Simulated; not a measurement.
Base system: Mg2Ge in the anti-fluorite structure (space group Fm-3m, No. 225; a = 6.421 Å).

Now apply this change: a negative pressure, −2 GPa.

Levels (PAW): PBE (420 eV, scalar-relativistic without spin-orbit coupling); HSE06 (420 eV, no spin-orbit coupling); PBE+SOC (420 eV, noncollinear with spin-orbit coupling).

At the geometry relaxed with PBE, these levels gave the following band gaps, in shuffled order: (a) 0.20 eV, (b) 0.56 eV, (c) 0.14 eV.

Question: Match each gap to its level.

Answer: (a) PBE; (b) HSE06; (c) PBE+SOC.

Single points use the geometry relaxed with PBE. The hybrid gap comes from the SCF mesh plus the semilocal run's edge points and a few special points and is an upper bound. The spin-orbit shifts are approximate. Load acts through the strain it causes; cell and atoms are relaxed under it. Whether these cells are dynamically stable was not tested. A zero or small gap of Mg2Ge can be the functional's error rather than a property of the material.
